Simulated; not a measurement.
Abridged output:

```
Pseudopotential: Fe, paw, valence charge 16
Pseudopotential: As, paw, valence charge 15
Crystal: 6 atoms, lattice volume = 87.977 Å³
Basis set: ecut = 420 eV, 1703 PW (Γ), exchange–correlation on 72×80×40 points (8 copies of the dense FFT grid, shifted against one another)
Bands: 52, of which v1, the nominal top of the filled ones, is band 46 counted from 1 (45 counted from 0)
Symmetry: 8 space group operations
k-points: 112 of 432
Functional: x = pbesol(κ = 0.804, μ = 0.12345679012345678), c = pbesol(β = 0.046)
SCF iter   1: F=—  HF=-28151.916095 eV  |F-HF|=—  |Δ(HF+E_count)|=         —  Δρ=1.32e-2  dr2=1.18e-1  ethr=1.77e-3  ⟨swp⟩=5.9  Hψ=19776  notcnv=0
SCF iter   2: F=—  HF=-28151.905536 eV  |F-HF|=—  |Δ(HF+E_count)|=   1.06e-2  Δρ=3.86e-3  dr2=1.06e-2  ethr=1.28e-4  ⟨swp⟩=2.0  Hψ=7534  notcnv=0  defer=68
SCF 1 converged in 9 iterations: F = -28151.904577 eV  dr2 = 1.90e-10
SCF converged after 9 iterations
Free energy (F): -28151.904577 eV
Internal energy: -28151.902148 eV  (E = F + TS)
E sigma→0 (E₀):  -28151.903362 eV
Entropy (-TS):   -0.002428 eV (-0.405 meV/atom)
Fermi energy:    15.347579 eV
--- Forces (eV/Å), atoms counted from 1 ---
  atom   1  Fe     0.00000000    -0.00000000     0.00000000
  atom   2  Fe     0.00000000     0.00000000     0.00000000
  atom   3  As    -0.00020578     0.00001403    -0.00000000
  atom   4  As     0.00020578    -0.00001403     0.00000000
  atom   5  As    -0.00020578    -0.00001403    -0.00000000
  atom   6  As     0.00020578     0.00001403     0.00000000
--- Stress (GPa, compression-positive) ---
        0.005405       0.000000      -0.000000
        0.000000      -0.009502       0.000000
       -0.000000       0.000000       0.000019
  P = ⅓ Tr σ = -0.0014 GPa (-0.014 kbar)
```

**Question.** What was computed, and what are the main results?

**Answer.** FeAs2, 6 atoms in the cell, with PBEsol (PAW, spin-orbit coupling left out). The last SCF converged to F = -28151.904577 eV, or -4691.9841 eV per atom, at a pressure of 0.00 GPa. The total energy compares only with runs of the same code, potentials and settings.

Stability against distortions was not tested. Starting moments died away, wholly or in part, for ↑↓ start, q = (0, 0, 0), 6 atoms; another magnetic solution may exist. All final runs are without spin polarisation. The cell was made from FeAs2 (space group Pnnm, No. 58; non-magnetic) by this change: ↑↓ start, q = (0, 0, 0), 6 atoms.
